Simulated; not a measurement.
Thickness series in HfO2

Consider HfO2 in the fluorite structure (space group Fm-3m, No. 225; a = 5.0589 Å). Axes: x, y, z lie along the cube axes.

Free-standing slabs (3 atom(s) a layer) normal to [111] with 15 Å of vacuum; in-plane cell held at bulk.

All numbers come from DFT with r2SCAN, PAW potentials and a 500 eV plane-wave cutoff, spin-orbit coupling left out, earlier PAW set.

Computed cases, in order: 1 layer; 2 layers; 3 layers; 4 layers; 5 layers; 6 layers.

Question: Between which two neighbouring cases does the gap turn between direct and indirect?

Answer: Between 2 layers (4.98 eV, indirect, k = (0, 0.364, 0) in the run's primitive reciprocal basis → Γ) and 3 layers (4.69 eV, direct at M). The whole series: 1 layer: 4.11 eV, indirect, K–Γ (40 % along) → K; 2 layers: 4.98 eV, indirect, k = (0, 0.364, 0) in the run's primitive reciprocal basis → Γ; 3 layers: 4.69 eV, direct at M; 4 layers: 4.58 eV, direct at M; 5 layers: 4.50 eV, direct at M; 6 layers: 4.45 eV, direct at M.

With Hf present, leaving out spin-orbit coupling can change the band edges. Stability against distortions was not tested. This is not the structure that HfO2 has at room temperature and ambient pressure. k-point labels follow each cell's own Brillouin zone.
